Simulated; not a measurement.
A computed series for MoN: pressure series

Start from MoN in the rock salt structure (space group Fm-3m, No. 225; a = 4.336 Å; a model cell, its experimental status unchecked).

Cell and atoms are relaxed at each pressure.

All numbers come from Kohn–Sham DFT with the PBE functional, run with PAW and 420 eV plane waves, no spin-orbit coupling.

Notes on the quantities. enthalpy: H = E + PV relative to the base's energy.

| variant | enthalpy | density |
|---|---|---|
| base | – | 8.96 g/cm³ |
| pressure −2 GPa | -0.13 eV/atom | 8.91 g/cm³ |
| pressure −1 GPa | -0.06 eV/atom | 8.93 g/cm³ |
| pressure 0.3 GPa | +0.02 eV/atom | 8.97 g/cm³ |
| pressure 0.7 GPa | +0.04 eV/atom | 8.98 g/cm³ |
| pressure 1.5 GPa | +0.10 eV/atom | 9.00 g/cm³ |
| pressure 3 GPa | +0.19 eV/atom | … |
| pressure 5 GPa | +0.32 eV/atom | 9.09 g/cm³ |
| pressure 7.5 GPa | +0.47 eV/atom | 9.16 g/cm³ |
| pressure 10 GPa | +0.63 eV/atom | 9.22 g/cm³ |

### Question
What belongs in the blanks?

### Answer

- pressure 3 GPa, density: 9.04 g/cm³

Load acts through the strain it causes; cell and atoms are relaxed under it. No phonon test of stability was made. No other phases were tried under pressure. The final runs are not spin-polarised. An odd electron count without spin: MoN.
